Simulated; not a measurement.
Starting geometry of a relaxation of a model of amorphous In$_{9}$Ga$_{9}$Zn$_{9}$O$_{36}$H, as a machine-learned potential (CHGNet) left it. It is a model cell: composition and starting density were chosen by hand, and all elements were melted together. Formal charges leave 1 electron over.

```
CELL_PARAMETERS angstrom
      9.28391     0.00000     0.00000
      0.00000     9.28391     0.00000
      0.00000     0.00000     9.28391
ATOMIC_POSITIONS crystal
  In 0.36244 0.14303 0.92312
  In 0.85353 0.50609 0.78248
  In 0.08162 0.76033 0.37226
  In 0.21194 0.06688 0.53558
  In 0.23047 0.56059 0.83308
  In 0.98074 0.42208 0.11794
  In 0.49159 0.08492 0.25125
  In 0.28727 0.79439 0.09186
  In 0.68142 0.28225 0.02172
  Ga 0.13668 0.13206 0.21348
  Ga 0.87928 0.12647 0.53695
  Ga 0.77365 0.61440 0.28087
  Ga 0.58052 0.63215 0.97446
  Ga 0.43994 0.64110 0.43961
  Ga 0.36766 0.38171 0.58286
  Ga 0.57069 0.10697 0.66229
  Ga 0.02868 0.41626 0.48929
  Ga 0.70450 0.79690 0.52988
  Zn 0.08570 0.28035 0.77458
  Zn 0.94553 0.07829 0.94943
  Zn 0.35307 0.43332 0.19099
  Zn 0.92748 0.76004 0.03368
  Zn 0.81676 0.00053 0.27121
  Zn 0.40651 0.81555 0.71342
  Zn 0.65303 0.35416 0.41969
  Zn 0.06749 0.87137 0.75107
  Zn 0.64838 0.94273 0.95279
  O  0.44387 0.95627 0.06804
  O  0.65651 0.59822 0.44005
  O  0.28328 0.04865 0.32167
  O  0.97992 0.55047 0.34192
  O  0.14881 0.84900 0.56174
  O  0.29618 0.69211 0.30318
  O  0.05280 0.49091 0.67907
  O  0.23776 0.78699 0.85729
  O  0.67206 0.14225 0.35680
  O  0.81757 0.70884 0.67593
  O  0.01559 0.57834 0.95697
  O  0.37656 0.04005 0.69950
  O  0.38752 0.58282 0.02867
  O  0.77098 0.06775 0.07976
  O  0.83598 0.80973 0.36796
  O  0.02634 0.09955 0.68040
  O  0.89818 0.88853 0.87097
  O  0.85298 0.32530 0.53333
  O  0.66079 0.47026 0.88937
  O  0.57065 0.78202 0.84740
  O  0.07299 0.84144 0.16208
  O  0.99233 0.09212 0.36291
  O  0.28848 0.33593 0.80482
  O  0.15040 0.09752 0.01419
  O  0.16175 0.33328 0.20332
  O  0.19388 0.29890 0.51250
  O  0.91636 0.29879 0.91973
  O  0.59301 0.13519 0.86116
  O  0.76739 0.41384 0.20282
  O  0.36190 0.57875 0.63173
  O  0.50487 0.82158 0.51954
  O  0.73368 0.00119 0.60360
  O  0.43618 0.43879 0.38283
  O  0.72687 0.70044 0.10365
  O  0.54255 0.28926 0.59710
  O  0.46267 0.26288 0.10306
  H  0.82686 0.78465 0.75369
```

Method: PBE, scalar-relativistic without spin-orbit coupling (plane waves to 420 eV, PAW). Sampling: the zone centre alone; Fermi-Dirac width 0.02 eV; collinear spin, started from a total moment of 1 μB (the moments died out). One k-point is coarse where levels lie close to the Fermi energy, as here: forces can move by some tenths of an eV/Å on a denser mesh. The cell may change its volume and shape.

Bonds are counted up to In-In 3.12 Å, In-Ga 2.90 Å, In-Zn 2.90 Å, In-O 2.78 Å, In-H 2.08 Å, Ga-Ga 2.68 Å, Ga-Zn 2.68 Å, Ga-O 2.36 Å, Ga-H 1.84 Å, Zn-Zn 2.68 Å, Zn-O 2.34 Å, Zn-H 1.84 Å, O-O 1.58 Å, O-H 1.16 Å, H-H 0.90 Å. Two cations that share two anions don't count as bonded, nor two that share one unless they lie closer than In-In 3.04 Å, In-Ga 2.82 Å, In-Zn 2.82 Å, Ga-Ga 2.61 Å, Ga-Zn 2.61 Å, Zn-Zn 2.61 Å.

What does the relaxation do?

The energy falls by 9 meV/atom in 21 steps, and the largest force component goes from 0.28 to 0.029 eV/Å. The run converged. The volume changes by +3.5 %, to 827.9 Å³ (the energy change holds a step of up to some meV/atom where a fresh plane-wave basis is taken at the new cell). Stress components of up to 0.0 GPa stay. Mean coordination at one set of cut-offs (metal atoms count anions alone where O, N, F or Cl are present): In 5.33 to 5.33, Ga 4.44 to 4.44, Zn 4.11 to 4.00, O 3.50 to 3.47, H 1.00 to 1.00.

How do the atoms move (Å, apart from the cell's own change and a common shift)?


| atom | dx | dy | dz |
|---|---|---|---|
| O62 | -0.15 | -0.27 | -0.32 |
| Ga15 | 0.00 | -0.02 | -0.43 |
| O50 | -0.26 | -0.05 | 0.31 |
| O30 | 0.15 | 0.18 | 0.17 |
| Zn25 | 0.04 | -0.08 | -0.26 |
| O57 | -0.06 | -0.22 | -0.15 |
| O60 | 0.16 | 0.09 | -0.17 |
| Zn23 | 0.19 | -0.09 | -0.12 |
| O51 | 0.04 | -0.08 | 0.22 |
| O36 | 0.21 | -0.06 | -0.07 |
| Ga11 | -0.16 | 0.02 | -0.15 |
| Ga10 | 0.11 | 0.14 | 0.14 |
| O33 | 0.11 | 0.16 | 0.06 |
| O29 | 0.03 | 0.18 | 0.05 |
| O45 | -0.09 | -0.01 | -0.17 |
| O35 | 0.00 | -0.18 | -0.05 |
| O58 | -0.05 | -0.02 | 0.18 |
| Zn26 | -0.09 | -0.15 | -0.08 |
| O37 | 0.07 | 0.15 | 0.06 |
| O43 | -0.13 | 0.10 | -0.08 |
| In2 | -0.03 | 0.17 | 0.05 |
| O34 | -0.13 | -0.11 | -0.02 |
| Zn19 | -0.16 | -0.02 | -0.06 |
| O39 | -0.12 | 0.00 | 0.12 |
| Zn24 | -0.01 | 0.11 | 0.13 |
| In5 | 0.08 | -0.11 | -0.09 |
| Zn21 | 0.08 | -0.06 | -0.13 |
| In7 | 0.12 | -0.07 | 0.02 |
| O54 | -0.04 | -0.07 | 0.12 |
| O48 | 0.01 | -0.14 | 0.00 |
| H64 | -0.08 | 0.09 | 0.07 |
| O44 | 0.10 | 0.05 | 0.06 |
| In1 | -0.07 | 0.04 | 0.10 |
| Ga16 | -0.11 | -0.02 | 0.05 |
| O63 | 0.09 | -0.07 | 0.06 |
| O47 | 0.04 | 0.03 | 0.11 |
| Ga14 | 0.06 | 0.06 | 0.07 |
| In4 | -0.09 | 0.00 | 0.06 |
| Zn20 | 0.09 | -0.03 | 0.04 |
| Ga18 | 0.02 | 0.09 | 0.02 |
| O49 | 0.09 | -0.04 | 0.00 |
| Ga17 | -0.09 | 0.00 | -0.02 |
| O28 | 0.03 | -0.02 | 0.09 |
| Ga12 | 0.04 | 0.04 | 0.07 |
| O59 | -0.09 | 0.02 | 0.01 |
| In9 | 0.03 | -0.01 | -0.08 |
| O31 | 0.03 | 0.07 | 0.04 |
| O53 | -0.06 | 0.00 | -0.06 |
| O56 | -0.04 | 0.07 | -0.02 |
| O41 | 0.01 | -0.05 | -0.04 |
| Ga13 | 0.04 | 0.00 | 0.05 |
| O42 | 0.01 | 0.06 | 0.02 |
| Zn27 | -0.03 | 0.02 | 0.05 |
| In3 | 0.06 | -0.01 | 0.03 |
| O61 | 0.04 | -0.01 | 0.05 |
| O55 | -0.06 | 0.02 | 0.01 |
| O52 | 0.02 | 0.06 | 0.00 |
| In6 | -0.02 | 0.01 | -0.06 |
| O46 | -0.03 | 0.04 | -0.02 |
| O38 | -0.05 | -0.01 | -0.03 |
| O40 | 0.04 | 0.00 | 0.04 |
| In8 | 0.04 | -0.03 | -0.02 |
| O32 | -0.01 | 0.04 | 0.01 |
| Zn22 | 0.02 | -0.02 | -0.02 |
